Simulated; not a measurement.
CsCaH₃ (Pm-3m), PBEsol, rigid bands: band gap 2.88 eV, N_c = 2.28e19 cm⁻³ and N_v = 1.55e20 cm⁻³ at 300 K, conductivity masses of 0.457 mₑ (electrons) and 0.889 mₑ (holes). Take k_BT = 0.02585 eV.

**Question.** A film of it is 8 nm thick. Estimate the confinement energies in an infinite well.

**Answer.** ħ²π²/(2m t²) = 0.376 eV·nm²/(m/mₑ × t²) gives 12.9 meV for electrons and 6.61 meV for holes, so the gap would widen to about 2.90 eV. Finite barriers and nonparabolic bands lower this, and with several valleys or bands the heaviest mass along the normal sets the lowest level, not this average.

**Question.** Find the intrinsic carrier density and the intrinsic Fermi level.

**Answer.** n_i = √(N_c N_v) exp(−E_g/2k_BT) = 5.94e19 × exp(−55.70) = 3.8e-5 cm⁻³. The level lies (k_BT/2) ln(N_v/N_c) = 25 meV from mid-gap (positive towards the conduction band). Each 0.1 eV added to the gap lowers n_i by a factor of 6.9.

**Question.** What thermal injection velocity √(2k_BT/πm) limits a ballistic channel?

**Answer.** 7.96e6 cm/s for electrons and 5.71e6 cm/s for holes, a ratio of √(m_h/m_e) = 1.39, for dilute carriers.

Rigid, parabolic bands with the computed gap; masses take one relaxation time for all states. Spin-orbit coupling is left out; where it splits the top of the valence band, N_v and the p-type Seebeck coefficient come out somewhat high without it.

Computed structure with no diffraction record at hand here (it may be known, metastable or hypothetical): CsCaH3 (Pm-3m).
